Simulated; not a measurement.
Take Ge (space group P6_3/mmc, No. 194; a = 4.061 Å, c = 6.691 Å; a cell from a computed database, its experimental status unchecked) as the base. Axes: x lies along a and z along c of the hexagonal cell.

(Cell as relaxed with PBE.)

Levels (PAW, earlier PAW set): PBE (420 eV, no spin-orbit coupling); r2SCAN (500 eV, scalar-relativistic without spin-orbit coupling).

Each level relaxes its own structure.

```csv
base,PBE,r2SCAN
volume per atom,23.89 Å³,22.80 Å³
lattice parameter a,4.061 Å,3.995 Å
band gap,zero,0.10 eV
```

One thing is altered: biaxial strain −0.73 %, plane normal [001], relaxed out of plane (Cartesian); in-plane vectors clamped, the third vector and the atoms free.

| quantity | PBE | r2SCAN |
|---|---|---|
| band gap | zero | ? |
| shortest interatomic distance | 2.478 Å | ? |
| pressure (mean of the normal stresses, compression positive) | 0.7 GPa | ? |

Task: Predict the r2SCAN column.

Result: 
- band gap, r2SCAN: 0.23 eV
- shortest interatomic distance, r2SCAN: 2.439 Å
- pressure (mean of the normal stresses, compression positive), r2SCAN: 0.9 GPa

They disagree on the band gap; PBE's shortest interatomic distance lies 0.039 Å above r2SCAN's (1.6 %); PBE's pressure lies 0.2 GPa below r2SCAN's. Neither level is exact; r2SCAN is the comparison here, not a measurement.

The mesh was chosen for an insulator and is coarse for the gapless case. No phonon test of stability was made. This is not the structure that Ge has at room temperature and ambient pressure. The zero or small gap of Ge can change with the level of theory.
